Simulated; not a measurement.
# Mg$_{2}$Sn (space group Fm-3m, No. 225)

Space group Fm-3m (No. 225); a = b = c = 6.8161 Å, α = β = γ = 90.00°

| atom | site | symmetry | x | y | z |
|---|---|---|---|---|---|
| Sn | 4a | m-3m | 0.0000 | 0.0000 | 0.0000 |
| Mg | 8c | -43m | 0.2500 | 0.2500 | 0.2500 |
(The calculation used a cell of 3 atoms; values per cell refer to that cell.)

Calculations: unnamed code, PBE, PAW, cutoff 420 eV, no spin-orbit coupling. k-mesh 12×12×12 (Γ-centred); smearing 0.05 eV (Fermi–Dirac).

| Property | Value |
|---|---|
| Volume per atom | 26.39 Å³ |
| Density | 3.51 g/cm³ |
| Band gap | zero |
| Total energy | -3290.798 eV/atom (σ→0; compares only within this code and set-up) |

Whether these cells are dynamically stable was not tested.
